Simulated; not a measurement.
Starting geometry of a relaxation of a model of amorphous Si30C12N24, as a machine-learned potential (CHGNet) left it. It is a model cell: composition and starting density were chosen by hand, and all elements were melted together.

```
CELL_PARAMETERS angstrom
      9.19452     0.00000     0.00000
      0.00000     9.19452     0.00000
      0.00000     0.00000     9.19452
ATOMIC_POSITIONS crystal
  Si 0.78948 0.11453 0.65089
  Si 0.98236 0.10412 0.39235
  Si 0.61610 0.66125 0.23979
  Si 0.27098 0.50622 0.85724
  Si 0.52162 0.17237 0.48531
  Si 0.02311 0.42328 0.43622
  Si 0.56377 0.87647 0.57216
  Si 0.74161 0.59060 0.49545
  Si 0.00692 0.70688 0.94182
  Si 0.71576 0.84375 0.00554
  Si 0.83487 0.80739 0.41289
  Si 0.32444 0.69642 0.65467
  Si 0.26839 0.74531 0.12192
  Si 0.30954 0.60871 0.39950
  Si 0.22718 0.23865 0.62856
  Si 0.33173 0.19878 0.95231
  Si 0.69251 0.03312 0.19328
  Si 0.74463 0.51971 0.90858
  Si 0.48782 0.86558 0.33201
  Si 0.40095 0.94889 0.86508
  Si 0.01293 0.49417 0.70909
  Si 0.02811 0.95531 0.18015
  Si 0.44273 0.41963 0.15101
  Si 0.47409 0.65826 0.95646
  Si 0.50327 0.39797 0.73629
  Si 0.94255 0.02209 0.90040
  Si 0.16951 0.43366 0.14855
  Si 0.66023 0.19848 0.93820
  Si 0.91345 0.25698 0.13697
  Si 0.29908 0.13743 0.30109
  C  0.94979 0.50338 0.92589
  C  0.97010 0.08272 0.58386
  C  0.31030 0.55253 0.05322
  C  0.11487 0.03564 0.80542
  C  0.85684 0.96833 0.30164
  C  0.10301 0.08727 0.66307
  C  0.32108 0.32124 0.79387
  C  0.56909 0.35423 0.55121
  C  0.29954 0.26882 0.14772
  C  0.49026 0.51365 0.33052
  C  0.59041 0.46956 0.45401
  C  0.65581 0.64992 0.03604
  N  0.23906 0.04264 0.88989
  N  0.78768 0.65210 0.31881
  N  0.95003 0.28123 0.32599
  N  0.33340 0.18676 0.47987
  N  0.49692 0.10273 0.92792
  N  0.43959 0.58393 0.77562
  N  0.98919 0.09707 0.06415
  N  0.72237 0.77117 0.56782
  N  0.62455 0.05496 0.59217
  N  0.90421 0.52244 0.55674
  N  0.50985 0.06293 0.30343
  N  0.31726 0.77609 0.29947
  N  0.14271 0.03551 0.30715
  N  0.14578 0.51391 0.32156
  N  0.63364 0.37391 0.87111
  N  0.88142 0.84105 0.89918
  N  0.15124 0.64102 0.76950
  N  0.79705 0.12481 0.83392
  N  0.00113 0.40706 0.05509
  N  0.42092 0.86145 0.69817
  N  0.11423 0.38016 0.59568
  N  0.08564 0.78788 0.09709
  N  0.38800 0.81720 0.99415
  N  0.72372 0.21380 0.11867
```

Calculation: PBE, scalar-relativistic without spin-orbit coupling (plane waves to 420 eV, PAW). Sampling: the zone centre alone; Fermi-Dirac width 0.02 eV; no spin polarisation. The cell may change its shape at fixed volume.

Cut-offs for bonds: Si-Si 2.60 Å, Si-C 2.19 Å, Si-N 2.20 Å, C-C 1.78 Å, C-N 1.76 Å, N-N 1.70 Å. Two cations that share two anions don't count as bonded, nor two that share one unless they lie closer than Si-Si 2.38 Å, Si-C 2.00 Å, C-C 1.63 Å.

### Question
What does the relaxation do?

### Answer
The energy falls by 129 meV/atom in 27 steps, and the largest force component goes from 2.46 to 0.017 eV/Å. The calculation finished and met its thresholds. Stress components of up to 1.0 GPa stay. Mean coordination at one set of cut-offs (Si-Si bonds count too): Si 3.90 to 3.97, C 3.67 to 3.58, N 3.12 to 3.08.

### Question
Which 6 atoms move most, and how (Å, apart from the cell's own change and a common shift)?

### Answer

```json
[
 {"atom": "Si21", "dx": "-0.91", "dy": "-0.79", "dz": "-0.09"},
 {"atom": "Si24", "dx": "0.47", "dy": "0.44", "dz": "-0.35"},
 {"atom": "Si11", "dx": "0.05", "dy": "0.57", "dz": "0.26"},
 {"atom": "N44", "dx": "0.21", "dy": "0.29", "dz": "0.26"},
 {"atom": "C32", "dx": "-0.10", "dy": "-0.35", "dz": "-0.20"},
 {"atom": "N50", "dx": "0.01", "dy": "0.38", "dz": "0.17"}
]
```
